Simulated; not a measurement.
Consider the strain energy of Ge, cell A over cell B. The value is E(A) − E(B), in meV per atom.

A: Ge (distorted diamond, Imma), 4 atoms in the cell, strained: lattice held at the given values, k-point mesh 5×8×7 on the run's own vectors.
```
CELL_PARAMETERS angstrom
      5.55450     0.00000     0.00000
      0.00000     3.92762     0.00000
      0.00000     0.00000     4.07536
ATOMIC_POSITIONS crystal
  Ge 0.99708 0.00000 0.00000
  Ge 0.25292 0.50000 0.00000
  Ge 0.49708 0.50000 0.50000
  Ge 0.75292 0.00000 0.50000
```

B: Ge (diamond, Fd-3m), 2 atoms in the cell, k-point mesh 10×10×10 on the run's own vectors.
```yaml
crystal:
  lattice:
    - [0.00000, 2.88099, 2.88099]
    - [2.88099, 0.00000, 2.88099]
    - [2.88099, 2.88099, 0.00000]
  atoms:
    - { symbol: Ge, position: [0.50000, 0.50000, 0.50000] }
    - { symbol: Ge, position: [0.75000, 0.75000, 0.75000] }
```

Plane-wave PAW calculations with the program, its PAW set soft_1, cutoff 420 eV, 500 eV for r2SCAN. The structures are at rest with PBE, within the held lattices; other levels are single points on them. HSE06 runs on coarser k-point meshes, mended by the PBE difference between the two meshes; for B this mend is large, so small HSE06 differences are rough. Neutral cells; Fermi-Dirac smearing of at most 0.05 eV in the solids, energies taken to zero width. The lattices are those relaxed with PBE or held as stated, so at other levels the solids can be strained, which adds to the spread. A dispersion term (D3(BJ), or D4 for r2SCAN) was computed beside these levels and is taken off wherever the name lacks it. Space groups of crystals are read within 0.01 Å. Nuclei at rest; no vibrational terms. The state moves with the level: A is free of partly filled levels with HSE06 but metallic or partly filled with PBE. B has partly filled levels with PBE and r2SCAN.

### Question
What is the computed value (r2SCAN)?

### Answer
2 meV/atom for A less B, too close to call.

### Question
List the value at the remaining levels and say how far they part.

### Answer
```tsv
Level	value (meV/atom)	less r2SCAN
PBE	33	31
HSE06	6	4
```

The levels shown span 31 meV/atom, from r2SCAN (2) to PBE (33).
